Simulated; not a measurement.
zinc blende BeTe, (001) cell, on its own PBE lattice.

```yaml
crystal:
  lattice:
    - [4.00514, 0.00000, 0.00000]
    - [0.00000, 4.00514, 0.00000]
    - [0.00000, 0.00000, 5.66318]
  atoms:
    - { symbol: Be, position: [0.00000, 0.00000, 0.00000] }
    - { symbol: Te, position: [0.50000, 0.00000, 0.25000] }
    - { symbol: Be, position: [0.50000, 0.50000, 0.50000] }
    - { symbol: Te, position: [0.00000, 0.50000, 0.75000] }
```

Levels used, each named beside its values: PBE (plane waves to 420 eV, PAW); r2SCAN (plane waves to 500 eV, PAW); PBE with spin-orbit coupling (plane waves to 420 eV, PAW); HSE06 (plane waves to 420 eV, PAW); HSE06 with spin-orbit coupling (plane waves to 420 eV, PAW). Geometries and values that name no level are of the first. Values not marked SOC have no spin–orbit coupling. Its k-point mesh 8×8×6, Fermi–Dirac width 0.01 eV. HSE06 ran on meshes of its own (5×5×4, 4×4×3); its edges and gaps are taken over the mesh and over extra points off it, mostly where PBE has its edges.

All levels ran on one geometry.

| level | mesh | gap (eV) | valence edge over the mean potential (eV) | conduction edge (eV) |
|---|---|---|---|---|
| PBE | 8×8×6 | 2.03 | 0.93 | 2.96 |
| r2SCAN | 8×8×6 | 2.38 | 0.77 | 3.15 |
| HSE06 | 5×5×4 | 2.70 | 0.48 | 3.18 |
| PBE+SOC | 8×8×6 | 1.74 | 1.23 | 2.96 |
| HSE06+SOC | 4×4×3 | 2.39 | 0.80 | 3.19 |

Problem. How far does the split-off band lie under the valence top at Γ?

Solution. 0.94 eV (PBE+SOC), 1.01 eV (HSE06+SOC).
